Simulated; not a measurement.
Consider MoTe$_{2}$ in the 2H-MoS2 type structure (space group P6_3/mmc, No. 194; a = 3.4967 Å, c = 13.6973 Å; layered, stacked along the Cartesian z axis). Axes: x lies along a and z along c of the hexagonal cell.

(Cell as relaxed with PBE-D3(BJ).)

Levels (PAW, earlier PAW set): PBE-D3(BJ) (420 eV, no spin-orbit coupling); r2SCAN+rVV10 (500 eV, no spin-orbit coupling).

Each level relaxes its own structure.

| base | PBE-D3(BJ) | r2SCAN+rVV10 |
|---|---|---|
| volume per atom | 24.17 Å³ | 25.68 Å³ |
| lattice parameter a | 349.7 pm | 354.2 pm |
| band gap | 0.60 eV | 0.87 eV |

One thing is altered: tensor shear ε_yz = −3.68 % (engineering shear γ = -0.0736), atoms relaxed at fixed cell.

| quantity | PBE-D3(BJ) | r2SCAN+rVV10 |
|---|---|---|
| valence-band top at Γ (three highest levels, from the VBM) | 0.00, -0.21, -1.07 eV | 0.00, -0.50, -1.01 eV |
| pressure (mean of the normal stresses, compression positive) | 5.3 kbar | 3.0 kbar |
| largest internal atomic displacement | 0.271 Å | 0.290 Å |
| energy relative to the base (free energy F) | +10 meV/atom | +6.4 meV/atom |

PBE-D3(BJ)'s pressure lies 2.21 kbar above r2SCAN+rVV10's; PBE-D3(BJ)'s largest internal atomic displacement lies 0.019 Å below r2SCAN+rVV10's; PBE-D3(BJ)'s energy relative to the base lies 3.8 meV/atom above r2SCAN+rVV10's. Neither level is exact; r2SCAN+rVV10 is the comparison here, not a measurement.

Spin-orbit coupling, missing from the scalar runs, can matter with Te. The cells carry an imposed strain or load. Stability against distortions was not tested. The program warned that a D3 coordination switch lies within reach, so dispersion energies are less smooth here.
